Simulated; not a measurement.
Start of a relaxation of TaSe2 on WTe2 (WTe2 trigonal-prismatic (1H), a metastable form; TaSe2 trigonal-prismatic (1H); layers strained to one cell):

```
CELL_PARAMETERS angstrom
      3.51016     0.00000     0.00000
     -1.75508     3.03989     0.00000
      0.00000     0.00000    28.08000
ATOMIC_POSITIONS crystal
  Te 0.66667 0.33333 0.32051
  W  0.33333 0.66667 0.38497
  Te 0.66667 0.33333 0.44943
  Se 0.33333 0.66667 0.55983
  Ta 0.00000 0.00000 0.61966
  Se 0.33333 0.66667 0.67949
```

All values below come from PBE (plane waves to 420 eV, PAW). No spin–orbit coupling; the runs are not spin-polarised. Its k-point mesh 15×15×1, Fermi–Dirac width 0.05 eV. A dipole correction is on.

Without a dispersion term the force test is met over a range of spacings. Held fixed: the whole cell; free forces relaxed under 0.012 eV/Å.

Q: What does it relax into, and how much energy is released?

A: The energy falls by 0.052 eV, and the end has space group P3m1, which the start had and the run cannot lower; the largest move of an atom within the cell is 0.364 Å (Te1).

```
CELL_PARAMETERS angstrom
      3.51016     0.00000     0.00000
     -1.75508     3.03989     0.00000
      0.00000     0.00000    28.08000
ATOMIC_POSITIONS crystal
  Te 0.66667 0.33333 0.30754
  W  0.33333 0.66667 0.37284
  Te 0.66667 0.33333 0.43824
  Se 0.33333 0.66667 0.57253
  Ta 0.00000 0.00000 0.63174
  Se 0.33333 0.66667 0.69099
```
